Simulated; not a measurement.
Surface energy of the (30-32) surface of hcp Cd in its 1x1 cell, outermost plane spacing 0.84 Å in the ideal cut, worked from total energies, which count from the potentials' own zero.

These are PBE (plane waves to 420 eV, PAW) values and carry that method's errors.

Set-up: 26 atoms, 10.1 Å thick at the start (thin: gaps and levels are the slab's own); mesh 12x3x1; 0.1 eV smearing; dipole correction on; all atoms relaxed, which rearranges this thin slab strongly (atoms move by up to 1.5 Å and the energy falls by 1.05 eV, so the result is that of the rearranged slab); start symmetry kept, larger cells not searched; no spin, no spin-orbit, no U.

| quantity | value |
|---|---|
| slab, Cd26 | -214613.4735 eV |
| bulk cell, Cd2, on the slab's in-plane mesh | -16508.9059 eV |
| area of one face | 54.406 Å² |

### Question
What surface energy follows, as the mean over the slab's two faces?

### Answer
the slab holds N = 13 bulk cells, so E(slab) − N·E(bulk) = 2.304 eV. Divided by 2A = 108.81 Å² this is 21.2 meV/Å², and with 1 eV/Å² = 16.02 J/m², γ = 0.34 J/m².
